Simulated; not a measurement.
# Yb on the B site (Yb_B) (zinc-blende BN host)

The numbers are results of PBE, PAW (plane waves to 420 eV), not measurements. Cell: 64 sites, 2×2×2 repeats of a cell of 8 atoms; final energies on a 2×2×2 shifted mesh. Site at the start: the B site. Charged cells carry a point-charge image correction with potential alignment at far atoms. Dielectric constants: PBE linear response of the host. Host gap at this level: 4.46 eV. These values are not converged in cell size to better than tenths of an eV. PBE underestimates the host's gap, which shifts levels and can delocalise carriers. Spin–orbit coupling is left out, and no Hubbard U is applied to the open shells. Each state is the lowest found from its start. Two spin states were compared only for charge +1; charges 0 and −1 were each run from one starting moment (1 and 0 μB), so their 0.00 in the last column ranks nothing.

Charges with a result: +1, 0, −1. Others weren't obtained, and one of them could lie lower, also by skipping a charge.

| charge | moment (μB) | largest move off a lattice site (Å) | image correction with alignment (eV) | above the lowest spin state (eV) |
|---|---|---|---|---|
| +1† | 2.0 | 0.43 | 1.24 | 0.00 |
| +1† | not spin-polarised | 0.42 | 1.23 | 0.26 |
| 0 | 1.0 | 0.38 | 0.00 | 0.00 |
| −1† | not spin-polarised | 0.39 | -0.58 | 0.00 |

† Not settled in this cell, so no level is given: charge +1: a large or scattered potential alignment; charge −1: a large or scattered potential alignment.

Flagged in the runs: a doubtful potential alignment.
